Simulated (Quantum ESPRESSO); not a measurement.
## Worked example: self-consistent single point of LaCuGe₂ (Cmcm, 8 atoms in the cell) in Quantum ESPRESSO

Level of theory: PBEsol, SSSP 1.1.2 efficiency (PBE) pseudopotentials (plane waves; Quantum ESPRESSO).

Input:

```fortran
&CONTROL
    calculation = 'scf',
    prefix = 'LaCuGe2',
    outdir = './tmp/',
    pseudo_dir = './',
    verbosity = 'high',
    tprnfor = .true.,
    tstress = .true.,
/
&SYSTEM
    ibrav = 0,
    nat = 8,
    ntyp = 3,
    ecutwfc = 50,
    ecutrho = 400,
    occupations = 'smearing',
    smearing = 'mp',
    degauss = 0.0036749,
    input_dft = 'pbesol',
/
&ELECTRONS
    conv_thr = 1.0d-10,
/
ATOMIC_SPECIES
La   138.9055  La.GGA-PBE-paw-v1.0.UPF
Cu    63.5460  Cu_pbe_v1.2.uspp.F.UPF
Ge    72.6300  ge_pbe_v1.4.uspp.F.UPF
ATOMIC_POSITIONS {alat}
La    0.2470739890   -0.7641507323    0.1187896536
La    0.2470739890    0.7641507323    0.3563689609
Cu    0.2470739890   -0.3470558284    0.1187896536
Cu    0.2470739890    0.3470558284    0.3563689609
Ge    0.2470739890   -0.0776941488    0.1187896536
Ge    0.2470739890    0.0776941488    0.3563689609
Ge    0.2470739890    0.4882192556    0.1187896536
Ge    0.2470739890   -0.4882192556    0.3563689609
K_POINTS {automatic}
5 5 5  0 0 0
CELL_PARAMETERS {angstrom}
   2.1999300000    -8.6278800000     0.0000000000
   2.1999300000     8.6278800000     0.0000000000
   0.0000000000     0.0000000000     4.2307800000
```

The program printed (abridged):

```
     Message from routine setup:
     using ibrav=0 with symmetry is DISCOURAGED, use correct ibrav instead
     G-vector sticks info
     --------------------
     sticks:   dense  smooth     PW     G-vecs:    dense   smooth      PW
     Sum        4325    2159    655               146507    51701    8517

     bravais-lattice index     =            0
     lattice parameter (alat)  =      16.8260  a.u.
     unit-cell volume          =    1083.8271 (a.u.)^3
     number of atoms/cell      =            8
     number of atomic types    =            3
     number of electrons       =       116.00
     number of Kohn-Sham states=           70
     kinetic-energy cutoff     =      50.0000  Ry
     charge density cutoff     =     400.0000  Ry
     scf convergence threshold =      1.0E-10
     mixing beta               =       0.7000
     number of iterations used =            8  plain     mixing
     Exchange-correlation= PBESOL
                           (   1   4  10   8   0   0   0)

     crystal axes: (cart. coord. in units of alat)
               a(1) = (   0.247074  -0.968997   0.000000 )
               a(2) = (   0.247074   0.968997   0.000000 )
               a(3) = (   0.000000   0.000000   0.475159 )

     reciprocal axes: (cart. coord. in units 2 pi/alat)
               b(1) = (  2.023685 -0.515998  0.000000 )
               b(2) = (  2.023685  0.515998 -0.000000 )
               b(3) = ( -0.000000  0.000000  2.104560 )

     ./La.GGA-PBE-paw-v1.0.UPF
     Pseudo is Projector augmented-wave + core cor, Zval = 11.0
     Shape of augmentation charge: BESSEL
     Using radial grid of 1101 points,  8 beta functions with:
     Q(r) pseudized with 0 coefficients

     ./Cu_pbe_v1.2.uspp.F.UPF
     Pseudo is Ultrasoft + core correction, Zval = 19.0
     Using radial grid of  867 points,  6 beta functions with:
     Q(r) pseudized with  8 coefficients,  rinner =    1.150   1.150   1.150
   [... lines left out ...]
         1        La     tau(   1) = (  0.8943000  0.1057000  0.2500000  )
         2        La     tau(   2) = (  0.1057000  0.8943000  0.7500000  )
         3        Cu     tau(   3) = (  0.6790800  0.3209200  0.2500000  )
         4        Cu     tau(   4) = (  0.3209200  0.6790800  0.7500000  )
         5        Ge     tau(   5) = (  0.5400900  0.4599100  0.2500000  )
         6        Ge     tau(   6) = (  0.4599100  0.5400900  0.7500000  )
         7        Ge     tau(   7) = (  0.2480800  0.7519200  0.2500000  )
         8        Ge     tau(   8) = (  0.7519200  0.2480800  0.7500000  )

     number of k points=    27  Methfessel-Paxton smearing, width (Ry)=  0.0037
                       cart. coord. in units 2pi/alat
        k(    1) = (   0.0000000   0.0000000   0.0000000), wk =   0.0160000
        k(    2) = (   0.0000000   0.0000000   0.4209121), wk =   0.0320000
        k(    3) = (   0.0000000   0.0000000   0.8418242), wk =   0.0320000
   [... 24 lines left out ...]

     Dense  grid:   146507 G-vectors     FFT dimensions: ( 108, 108,  54)

     Smooth grid:    51701 G-vectors     FFT dimensions: (  75,  75,  36)

     Initial potential from superposition of free atoms

     starting charge     113.9794, renormalised to     116.0000
     Self-consistent Calculation

     iteration #  1     ecut=    50.00 Ry     beta= 0.70
     Davidson diagonalization with overlap

---- Real-time Memory Report at c_bands before calling an iterative solver
          1363 MiB given to the printing process from OS
           335 MiB allocation reported by mallinfo(arena+hblkhd)
------------------
     ethr =  1.00E-02,  avg # of iterations =  2.0

     total energy              =   -2558.45825848 Ry
     estimated scf accuracy    <       6.14112873 Ry

     iteration #  2     ecut=    50.00 Ry     beta= 0.70
     Davidson diagonalization with overlap

---- Real-time Memory Report at c_bands before calling an iterative solver
          1588 MiB given to the printing process from OS
           342 MiB allocation reported by mallinfo(arena+hblkhd)
------------------
     ethr =  5.29E-03,  avg # of iterations =  7.9

     total energy              =   -2536.52160748 Ry
     estimated scf accuracy    <     449.25967881 Ry

     iteration #  3     ecut=    50.00 Ry     beta= 0.70
   [... lines left out ...]
------------------
     ethr =  5.29E-03,  avg # of iterations =  8.0

     total energy              =   -2562.38073129 Ry
     estimated scf accuracy    <       3.74347260 Ry

   [... 16 blocks of this kind left out ...]

     iteration # 20     ecut=    50.00 Ry     beta= 0.70
     Davidson diagonalization with overlap

---- Real-time Memory Report at c_bands before calling an iterative solver
          1600 MiB given to the printing process from OS
           354 MiB allocation reported by mallinfo(arena+hblkhd)
------------------
     ethr =  2.12E-12,  avg # of iterations =  3.4

     total energy              =   -2562.87637657 Ry
     estimated scf accuracy    <          2.5E-10 Ry

     iteration # 21     ecut=    50.00 Ry     beta= 0.70
     Davidson diagonalization with overlap

---- Real-time Memory Report at c_bands before calling an iterative solver
          1600 MiB given to the printing process from OS
           354 MiB allocation reported by mallinfo(arena+hblkhd)
------------------
     ethr =  2.15E-13,  avg # of iterations =  5.1
     End of self-consistent calculation

          k = 0.0000 0.0000 0.0000 (  6425 PWs)   bands (ev):

  -100.6171-100.6171 -58.0333 -58.0332 -58.0103 -58.0102 -57.9904 -57.9903
   -19.9955 -19.9770 -11.7422 -11.7296 -11.6693 -11.6527 -11.6489 -11.6443
   -11.6298 -11.6241 -11.6229 -11.6177 -11.5830 -11.5768 -11.5654 -11.5480
   -11.4824 -11.4623 -11.4530 -11.4505 -11.4294 -11.4183  -4.0502  -3.7068
    -3.6912  -3.6618  -3.6013  -3.5371   1.2188   2.4861   5.3066   5.8807
     7.9354   7.9843   8.0277   8.4722   8.9103   9.0188   9.0359   9.0556
     9.1721  10.0765  10.1941  10.3450  10.4309  10.5530  10.7629  10.7666
    12.0227  12.1411  13.7622  13.9800  13.9947  14.0084  14.1097  14.5191
    14.6464  14.6486  14.6814  14.6851  14.7829  14.9505

     occupation numbers
     1.0000   1.0000   1.0000   1.0000   1.0000   1.0000   1.0000   1.0000
     1.0000   1.0000   1.0000   1.0000   1.0000   1.0000   1.0000   1.0000
     1.0000   1.0000   1.0000   1.0000   1.0000   1.0000   1.0000   1.0000
     1.0000   1.0000   1.0000   1.0000   1.0000   1.0000   1.0000   1.0000
     1.0000   1.0000   1.0000   1.0000   1.0000   1.0000   1.0000   1.0000
     1.0000   1.0000   1.0000   1.0000   1.0000   1.0000   1.0000   1.0000
     1.0000   1.0000   1.0000   1.0000   1.0000   1.0000   1.0000   1.0000
     1.0000   1.0000  -0.0000  -0.0000  -0.0000  -0.0000  -0.0000  -0.0000
    -0.0000  -0.0000  -0.0000  -0.0000  -0.0000  -0.0000

          k = 0.0000 0.0000 0.4209 (  6458 PWs)   bands (ev):

  -100.6171-100.6171 -58.0333 -58.0332 -58.0103 -58.0103 -57.9904 -57.9903
   -19.9878 -19.9728 -11.7309 -11.7228 -11.6740 -11.6542 -11.6500 -11.6471
   -11.6305 -11.6265 -11.6260 -11.6249 -11.5870 -11.5837 -11.5477 -11.5455
   -11.4945 -11.4701 -11.4497 -11.4456 -11.4193 -11.4187  -3.9948  -3.7645
    -3.6876  -3.6782  -3.6609  -3.6513   1.5897   2.7212   5.2151   5.4098
     7.6075   8.0576   8.2628   8.5640   8.8694   8.9292   8.9650   9.0058
     9.0455   9.2009   9.6989  10.2763  10.4523  10.8661  10.8753  11.8036
    11.8568  13.0756  13.2481  13.2558  13.5845  13.7254  14.0994  14.4778
   [... lines left out ...]
     the Fermi energy is    12.7465 ev
!    total energy              =   -2562.87637657 Ry
   [... lines left out ...]
      -> PAW hartree energy PS =     -69.64434230 Ry
      -> PAW xc energy AE      =    -797.65582746 Ry
      -> PAW xc energy PS      =      14.41086637 Ry
      -> total E_H with PAW    =     765.02754051 Ry
      -> total E_XC with PAW   =   -1108.26971826 Ry

     convergence has been achieved in  21 iterations

     Forces acting on atoms (cartesian axes, Ry/au):

     atom    1 type  1   force =     0.00000000   -0.00254935    0.00000000
     atom    2 type  1   force =     0.00000000    0.00254935    0.00000000
     atom    3 type  2   force =     0.00000000    0.00138983   -0.00000000
     atom    4 type  2   force =    -0.00000000   -0.00138983   -0.00000000
     atom    5 type  3   force =     0.00000000    0.00172980   -0.00000000
     atom    6 type  3   force =     0.00000000   -0.00172980   -0.00000000
     atom    7 type  3   force =     0.00000000   -0.00004663    0.00000000
     atom    8 type  3   force =     0.00000000    0.00004663    0.00000000

     Total force =     0.004780     Total SCF correction =     0.000022

          total   stress  (Ry/bohr**3)                   (kbar)     P=      -26.48
  -0.00022109  -0.00000000   0.00000000          -32.52       -0.00        0.00
   0.00000000  -0.00019183   0.00000000            0.00      -28.22        0.00
   0.00000000   0.00000000  -0.00012716            0.00        0.00      -18.71

   JOB DONE.
```

The run converged in 21 iterations.

The starting cell comes from a database of computed structures (which also holds hypothetical and non-ambient phases and stackings), without a prior relaxation at this level. Spin polarisation is off.

Cost on one core of a shared machine: roughly 20 min.
